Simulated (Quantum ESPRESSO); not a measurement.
Quantum ESPRESSO run on AgI (F-43m, 2 atoms in the cell): self-consistent single point.

Method: PBEsol, PSlibrary ultrasoft (PBE) pseudopotentials (plane waves; Quantum ESPRESSO).

```yaml
crystal:
  lattice:
    - [-3.22630, 0.00000, 3.22630]
    - [0.00000, 3.22630, 3.22630]
    - [-3.22630, 3.22630, 0.00000]
  atoms:
    - { symbol: Ag, position: [0.00000, 0.00000, 0.00000] }
    - { symbol: I, position: [0.75000, 0.75000, 0.75000] }
```

Reference input (self-consistent single point, DFT, PBE, plane waves, PSlibrary ultrasoft (PBE) pseudopotentials): ecutwfc = 50 Ry; ecutrho = 300 Ry; occupations = smearing; smearing = fermi-dirac; degauss = 0.000734986 Ry; potentials = {Ag: Ag.pbe-n-rrkjus_psl.1.0.0.UPF, I: I.pbe-n-rrkjus_psl.1.0.0.UPF}; K_POINTS = automatic 9 9 9 0 0 0; conv_thr = 1e-09 Ry. This run's input differs from it in these lines:

```diff
@@ -18,2 +18,3 @@
   degauss = 0.000734986,
+  input_dft = 'pbesol',
 /
```

Output, abridged:

```
     Self-consistent Calculation

     iteration #  1     ecut=    50.00 Ry     beta= 0.70

     Threshold (ethr) on eigenvalues was too large:
     Diagonalizing with lowered threshold

     total energy              =    -117.31046071 Ry
     estimated scf accuracy    <       0.01403079 Ry

     iteration #  2     ecut=    50.00 Ry     beta= 0.70

     total energy              =    -117.31290592 Ry
     estimated scf accuracy    <       0.01394032 Ry

     iteration #  3     ecut=    50.00 Ry     beta= 0.70

     total energy              =    -117.31613638 Ry
     estimated scf accuracy    <       0.00015801 Ry

   [... 4 blocks of this kind left out ...]

     iteration #  8     ecut=    50.00 Ry     beta= 0.70

     total energy              =    -117.31616819 Ry
     estimated scf accuracy    <          2.6E-09 Ry

     iteration #  9     ecut=    50.00 Ry     beta= 0.70
     End of self-consistent calculation

     the Fermi energy is     4.9451 ev

!    total energy              =    -117.31616819 Ry
     estimated scf accuracy    <          7.6E-12 Ry
     smearing contrib. (-TS)   =      -0.00000000 Ry
     internal energy E=F+TS    =    -117.31616819 Ry

     convergence has been achieved in   9 iterations

     Forces acting on atoms (cartesian axes, Ry/au):

     atom    1 type  1   force =    -0.00000000    0.00000000    0.00000000
     atom    2 type  2   force =     0.00000000    0.00000000    0.00000000

     Total force =     0.000000     Total SCF correction =     0.000000

          total   stress  (Ry/bohr**3)                   (kbar)     P=       -3.55
  -0.00002413  -0.00000000   0.00000000           -3.55       -0.00        0.00
  -0.00000000  -0.00002413   0.00000000           -0.00       -3.55        0.00
   0.00000000   0.00000000  -0.00002413            0.00        0.00       -3.55

   JOB DONE.
```

The run converged in 9 iterations. Against the reference run the pressure goes from 2.25 to -0.35 GPa and the gap on the mesh goes from 1.329 to 1.177 eV.

The starting cell comes from a database of computed structures (which also holds hypothetical and non-ambient phases and stackings), without a prior relaxation at this level. Its lattice was rescaled by a random factor within 2.5 % of one. Spin-orbit coupling is off.
